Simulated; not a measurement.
Given:

End structure of a Al slab with (111) faces (4 atoms a cell, 4 planes), at the in-plane lattice given:

```
CELL_PARAMETERS angstrom
      2.85671     0.00000     0.00000
      1.42836     2.47398     0.00000
      0.00000     0.00000    38.00000
ATOMIC_POSITIONS crystal
  Al 0.00000 0.00000 0.21262
  Al 0.33333 0.33333 0.27309
  Al 0.66667 0.66667 0.33211
  Al 0.00000 0.00000 0.39258
```

Model: 4-atom slab, 12x12x1 mesh, Fermi-Dirac 0.1 eV, dipole correction, all atoms relaxed; start symmetry kept, larger cells not searched; no spin, no spin-orbit, no U.

Problem. Estimate the work function of the top face that PBE with D3(BJ) dispersion returns for this input.

Solution. 3.99 eV
